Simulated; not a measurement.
**Cl on the 1x1 (0001) surface of hexagonal WC (cut with top plane W), one in a 2x1 cell, started at the site 'hollow W-W-W'**

Host crystal: hexagonal WC, a metal or without a clear band gap (PBE).

Calculation: PBE (plane waves to 420 eV, PAW).

Model: 15-atom slab, 8.4 Å thick at the start under the adsorbate (thin: gaps and levels are the slab's own), 6x12x1 mesh, Fermi-Dirac 0.1 eV, dipole correction, 6 atoms held, the rest relaxed; start symmetry kept, larger cells not searched; no spin, no spin-orbit, no U, no dispersion correction. At the end it is bonded to 3 W. In PBE this state lies 0.12 eV over the lowest of the starts that converged ('bridge W-W (span 2.9 Å)').

| Quantity | Value |
|---|---|
| adsorption energy against ½ Cl2(g) | -2.26 eV |
| work function of the top face | 4.47 eV |
| change of the work function | -0.43 eV |
| change of the step from the bottom to the top vacuum level, against the clean slab | -0.44 eV |
| energy released by relaxation | 0.17 eV |
| height of the binding atom over the mean of the host atoms within 0.3 Å of the top one | 1.924 Å |
| nearest host atoms of the binding atom | W at 2.51 Å, W at 2.59 Å, C at 3.67 Å |
| largest move of a host atom | 0.02 Å |
| cost | about 9 core-minutes (a rough figure) |

A negative adsorption energy means that the adsorbate is more stable on the surface than in its reference.
